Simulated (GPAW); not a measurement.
## A self-consistent single point of Cr2O3 (R-3c, 10 atoms in the cell) with GPAW

Level of theory: PBE+U, GPAW PAW datasets PBE (gpaw-data 1.0.1) (plane waves; GPAW 25.7.0).

This input was run:

```python
from ase import Atoms
from ase.units import GPa
from gpaw import GPAW, PW

atoms = Atoms(['Cr', 'Cr', 'Cr', 'Cr', 'O', 'O', 'O', 'O', 'O', 'O'],
              cell=[[2.539398, 1.466122, 4.572162],
                    [-2.539398, 1.466122, 4.572162],
                    [0.000000, -2.932245, 4.572162]],
              scaled_positions=[[0.349850, 0.349850, 0.349850],
                                [0.650150, 0.650150, 0.650150],
                                [0.150150, 0.150150, 0.150150],
                                [0.849850, 0.849850, 0.849850],
                                [0.551695, 0.250000, 0.948305],
                                [0.448305, 0.750000, 0.051695],
                                [0.948305, 0.551695, 0.250000],
                                [0.051695, 0.448305, 0.750000],
                                [0.250000, 0.948305, 0.551695],
                                [0.750000, 0.051695, 0.448305]],
              pbc=True)

atoms.set_initial_magnetic_moments([3.0, 3.0, 3.0, 3.0, 0.0, 0.0, 0.0, 0.0, 0.0, 0.0])

calc = GPAW(spinpol=True,
            mode=PW(900),
            xc='PBE',
            setups={'Cr': ':d,3.7'},
            kpts=(5, 5, 5),
            occupations={'name': 'marzari-vanderbilt', 'width': 0.1},
            nbands=-18,
            convergence={'forces': 0.001},
            symmetry={'symmorphic': False, 'tolerance': 0.0005},
            maxiter=150,
            txt='-')

atoms.calc = calc

energy = atoms.get_potential_energy()
print('Energy (eV):', round(energy, 6))
forces = atoms.get_forces()
print('Forces (eV/Ang):')
print(forces.round(5))
stress = atoms.get_stress()
print('Stress (GPa, Voigt):', (stress / GPa).round(4))
```

Output, abridged:

```
Input parameters:
  convergence: {forces: 0.001}
  kpts: [5 5 5]
  maxiter: 150
  mode: {ecut: 900.0000000000001,
         name: pw}
  nbands: -18
  occupations: {name: marzari-vanderbilt,
                width: 0.1}
  setups: {Cr: :d,3.7}
  spinpol: True
  symmetry: {symmorphic: False,
             tolerance: 0.0005}
  xc: PBE

species:
  Cr:
    name: Chromium
    Z: 24.0
    valence: 6
    core: 18
    charge: 0.0
    Hubbard: {U: 3.7,  # eV
              l: 2,
              scale: True}
    file: Cr.PBE.gz

    # Using partial waves for Cr as LCAO basis

  O:
    name: Oxygen
    Z: 8.0
    valence: 6
    core: 2
    charge: 0.0
    file: O.PBE.gz

    # Using partial waves for O as LCAO basis

Reference energy: -126574.623606  # eV

Spin-polarized calculation.
Initial magnetic moment: 12.000000

Convergence criteria:
 Maximum [total energy] change in last 3 cyles: 0.0005 eV / valence electron
 Maximum integral of absolute [dens]ity change: 0.0001 electrons / valence electron
 Maximum integral of absolute [eigenst]ate change: 4e-08 eV^2 / valence electron
 Maximum change in the atomic [forces] across last 2 cycles: 0.001 eV/Ang OR
Maximum error relative to the maximum force is below inf
 Maximum number of scf [iter]ations: 150

Symmetries present (total): 12
Symmetries with fractional translations: 6
125 k-points: 5 x 5 x 5 Monkhorst-Pack grid
19 k-points in the irreducible part of the Brillouin zone
       k-points in crystal coordinates                weights
   0:     0.00000000    0.00000000    0.00000000          1/125
   1:     0.20000000    0.00000000   -0.20000000          6/125
   2:     0.20000000    0.00000000    0.00000000          6/125
   3:     0.20000000    0.20000000   -0.20000000          6/125
   4:     0.20000000    0.20000000    0.00000000          6/125
   5:     0.20000000    0.20000000    0.20000000          2/125
   6:     0.40000000   -0.20000000   -0.20000000          6/125
   [... lines left out ...]
  54 bands from LCAO basis set

Atomic positions and initial magnetic moments

Positions:
   0 Cr     0.000000   -0.000000    4.798713    ( 0.0000,  0.0000,  3.0000)
   1 Cr    -0.000000   -0.000001    8.917773    ( 0.0000,  0.0000,  3.0000)
   2 Cr     0.000000   -0.000000    2.059530    ( 0.0000,  0.0000,  3.0000)
   3 Cr    -0.000000   -0.000001   11.656956    ( 0.0000,  0.0000,  3.0000)
   4 O      0.766124   -1.605280    8.001283    ( 0.0000,  0.0000,  0.0000)
   5 O     -0.766124    1.605279    5.715202    ( 0.0000,  0.0000,  0.0000)
   6 O      1.007151    1.466122    8.001283    ( 0.0000,  0.0000,  0.0000)
   7 O     -1.007151   -1.466123    5.715202    ( 0.0000,  0.0000,  0.0000)
   8 O     -1.773274    0.139156    8.001283    ( 0.0000,  0.0000,  0.0000)
   9 O      1.773274   -0.139157    5.715203    ( 0.0000,  0.0000,  0.0000)

Unit cell:
           periodic     x           y           z      points  spacing
  1. axis:    yes    2.539398    1.466122    4.572162    40     0.1047
  2. axis:    yes   -2.539398    1.466122    4.572162    40     0.1047
  3. axis:    yes    0.000000   -2.932245    4.572162    40     0.1047

  Lengths:   5.431641   5.431641   5.431641
  Angles:   55.746809  55.746809  55.746805

Effective grid spacing dv^(1/3) = 0.1169
     iter     time        total  log10-change:         magmom
                         energy   eigst   dens  force
iter:   1 --:--:--   -80.639701                          +11.9381
iter:   2 --:--:--   -85.315782   -0.74  -0.94           +11.9814
iter:   3 --:--:--   -84.052259   -0.65  -0.98           +12.0009
iter:   4 --:--:--   -84.183092   -2.00  -1.32           +12.0008
iter:   5 --:--:--   -84.994554   -1.50  -1.22           +12.0003
iter:   6 --:--:--   -84.650663   -2.38  -1.78           +12.0003
iter:   7 --:--:--   -84.668551   -1.96  -1.84           +12.0001
iter:   8 --:--:--   -84.653767c  -3.19  -2.47           +12.0000
iter:   9 --:--:--   -84.665105c  -3.99  -2.81           +12.0000
iter:  10 --:--:--   -84.678578c  -3.50  -2.84           +12.0000
iter:  11 --:--:--   -84.678446c  -4.22  -2.60           +12.0000
iter:  12 --:--:--   -84.671178c  -3.36  -2.58           +12.0000
iter:  13 --:--:--   -84.670490c  -4.09  -3.31           +12.0000
   [... 2 lines left out ...]
iter:  16 --:--:--   -84.672411c  -5.88  -3.05           +12.0000
   [... lines left out ...]
iter:  19 --:--:--   -84.672053c  -5.02  -3.45           +12.0000
iter:  20 --:--:--   -84.672021c  -5.79  -3.67           +12.0000
iter:  21 --:--:--   -84.672029c  -6.17  -4.04c          +12.0000
iter:  22 --:--:--   -84.672022c  -6.72  -4.07c          +12.0000
iter:  23 --:--:--   -84.672029c  -6.97  -4.06c          +12.0000
iter:  24 --:--:--   -84.672030c  -7.49c -4.07c          +12.0000
iter:  25 --:--:--   -84.672031c  -7.63c -4.09c -2.81    +12.0000
iter:  26 --:--:--   -84.672027c  -7.09  -4.06c          +12.0000
iter:  27 --:--:--   -84.672026c  -7.39  -4.16c          +12.0000
iter:  28 --:--:--   -84.672031c  -7.20  -4.19c          +12.0000
iter:  29 --:--:--   -84.672030c  -7.84c -4.34c -1.93    +12.0000
iter:  30 --:--:--   -84.672030c  -7.38  -4.34c          +12.0000
iter:  31 --:--:--   -84.672033c  -8.05c -4.41c -2.00    +12.0000
iter:  32 --:--:--   -84.672034c  -7.54c -4.54c -2.54    +12.0000
iter:  33 --:--:--   -84.672035c  -8.56c -4.62c -2.99    +12.0000
iter:  34 --:--:--   -84.672037c  -8.27c -4.67c -3.23c   +12.0000
Converged after 34 iterations.

Dipole moment: (0.000000, -0.000000, -0.000000) |e|*Ang

Total magnetic moment: (0.000000, 0.000000, 12.000001)
Local magnetic moments:
   0 Cr ( 0.000000,  0.000000,  2.913230)
   1 Cr ( 0.000000,  0.000000,  2.913230)
   2 Cr ( 0.000000,  0.000000,  2.913230)
   3 Cr ( 0.000000,  0.000000,  2.913230)
   4 O  ( 0.000000,  0.000000, -0.041871)
   5 O  ( 0.000000,  0.000000, -0.041871)
   6 O  ( 0.000000,  0.000000, -0.041871)
   7 O  ( 0.000000,  0.000000, -0.041871)
   8 O  ( 0.000000,  0.000000, -0.041871)
   9 O  ( 0.000000,  0.000000, -0.041871)

Energy contributions relative to reference atoms: (reference = -126574.623606)

Kinetic:        +16.636822
Potential:      -38.883077
External:        +0.000000
XC:             -64.554800
Entropy (-ST):   +0.000000
Local:           +2.129018
SIC:             +0.000000
--------------------------
Free energy:    -84.672037
Extrapolated:   -84.672037

Spin contamination: 0.398261 electrons
Showing only first 2 kpts
                      Up                     Down
 Kpt  Band  Eigenvalues  Occupancy  Eigenvalues  Occupancy
  0    28      4.27311    1.00000     10.72466    0.00000
  0    29      4.27473    1.00000     11.03196    0.00000
  0    30      4.76768    1.00000     11.03222    0.00000
  0    31      4.76975    1.00000     11.12861    0.00000

  1    28      4.44839    1.00000     10.94606    0.00000
  1    29      4.51643    1.00000     10.96706    0.00000
  1    30      4.64664    1.00000     11.13988    0.00000
  1    31      4.85307    1.00000     11.17957    0.00000

Fermi level: 6.63913

Gap: 3.076 eV
Transition (v -> c):
  (s=0, k=0, n=35, [0.00, 0.00, 0.00]) -> (s=0, k=16, n=36, [0.40, 0.40, 0.00])
Direct/indirect transitions are different
Direct gap: 3.193 eV
Transition at: (s=0, k=16, n=35, [0.40, 0.40, 0.00])
Energy (eV): -84.672037

Forces in eV/Ang:
  0 Cr    0.00000    0.00000   -0.09269
  1 Cr   -0.00000   -0.00000    0.09269
  2 Cr    0.00000   -0.00000    0.09269
  3 Cr   -0.00000    0.00000   -0.09269
  4 O    -0.02826   -0.04894   -0.00000
  5 O     0.02826    0.04894    0.00000
  6 O     0.05652    0.00000   -0.00000
  7 O    -0.05652    0.00000    0.00000
  8 O    -0.02826    0.04894    0.00000
  9 O     0.02826   -0.04894   -0.00000

Stress tensor:
    -0.018861     0.000000     0.000000
     0.000000    -0.018861    -0.000000
     0.000000    -0.000000    -0.019693
Stress (GPa, Voigt): [-3.0218 -3.0218 -3.1552 -0.      0.      0.    ]
```

The run converged in 34 iterations. GPAW prints stress with tension positive.

The starting cell comes from a database of computed structures (which also holds hypothetical and non-ambient phases and stackings), without a prior relaxation at this level. Its lattice was rescaled by a random factor within 2.5 % of one. All Cr moments start and stay parallel, so this is a ferromagnetic state, whereas the ground state of Cr2O3 is antiferromagnetic; the energy, gap, forces and stress belong to the ferromagnetic state. With U or open f shells several self-consistent states can exist. The log's line on a gap gives a spacing of levels on this mesh, which the program prints for metals too.

Cost on one core of a shared machine: roughly 7 min.
